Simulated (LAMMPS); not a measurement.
Consider a straight 1/2<110> edge dislocation in Ni (fcc), in a cylinder of radius 70 Å (6296 atoms, line period 4.31 Å) whose rim holds the anisotropic elastic field, partials started 3 glide steps apart (0 K).

Level of theory: classical force field (static), pair style meam, file library.meam (library.meam-Ni) (LAMMPS).

Burgers vector length 2.489 Å; C11, C12, C44 = 247, 148, 125 GPa.

The width of the faulted ribbon is 2.7 Å and the energy factor K of E = K b²/(4π) ln(r/b) + E_core, from anisotropic elasticity comes out as 125 GPa. The core energy at radius b comes out as 0.28 eV/Å and the shear stress for lasting glide (core moved over 1.5 glide steps), on the glide plane is between 3300 and 3690 MPa. The cost comes out as very roughly 7 core-minutes.

Potential: file library.meam of the LAMMPS distribution; its header cites Baskes, Phys Rev B, 46, 2727-2742 (1992).

Caution: a held rim pushes back on a moving core: stresses under about 20 MPa are upper bounds. Caution: the potential MEAM library.meam-Ni is a first-neighbour MEAM set with a 4 Å cutoff, used here without a parameter file and away from the static properties it was fitted to. In real nickel the dislocation splits into well-separated partials and glides at far lower stress than the 3 GPa and more found here. Only one, narrow starting separation was run, and such strong lattice friction can pin the partials near it, so the ribbon width, and the core energy and glide stress that go with it, belong to this core and needn't be those of the potential's lowest-energy one.

| r (Å) | energy within r (eV/Å) |
|---|---|
| 3.000 | 0.2625 |
| 3.380 | 0.3384 |
| 3.800 | 0.4030 |
| 4.280 | 0.4179 |
| 4.820 | 0.5178 |
| 5.430 | 0.5388 |
| 6.120 | 0.6143 |
| 6.890 | 0.6520 |
| 7.750 | 0.7053 |
| 8.730 | 0.7467 |
| 9.830 | 0.8000 |
| 11.07 | 0.8479 |
| 12.47 | 0.8995 |
| 14.04 | 0.9490 |
| 15.81 | 0.9972 |
| 17.80 | 1.04 |
| 20.04 | 1.09 |
| 22.57 | 1.13 |
| 25.41 | 1.18 |
| 28.61 | 1.22 |
| 32.22 | 1.27 |
| 36.28 | 1.31 |
| 40.85 | 1.36 |
| 46.00 | 1.40 |
